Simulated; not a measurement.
Start from BaF₂ in the fluorite structure (space group Fm-3m, No. 225; a = 6.137 Å).

The values are results of PBEsol, PAW, 420 eV (scalar-relativistic without spin-orbit coupling), not measurements.

For the base:

The width of the top valence band is 0.26 eV and the gap character is indirect, K–Γ (36 % along) → Γ.

One thing is altered: cell and atoms relaxed at a pressure of 75 GPa.

Problem. Estimate the effect on the width of the top valence band, hole mass and gap character.

Solution. The width of the top valence band rises by 1.03 eV to 1.29 eV; the hole mass (degenerate bands at X, perpendicular to Γ–X) amounts to 1.2, 1.3 mₑ along the cubic axes and 0.88, 2.1 mₑ along the diagonal between them (base: principal masses 2.1, 2.8 and 6.1 mₑ); the gap character becomes direct at X (base: indirect, K–Γ (36 % along) → Γ).

Load acts through the strain it causes; cell and atoms are relaxed under it. Masses are band curvatures over ±0.01 Å⁻¹ around the edge. Whether these cells are dynamically stable was not tested. The fluorite structure was kept, though BaF₂ leaves it for denser phases far below 75 GPa, so the compressed cell is hypothetical. Those phases were not computed.
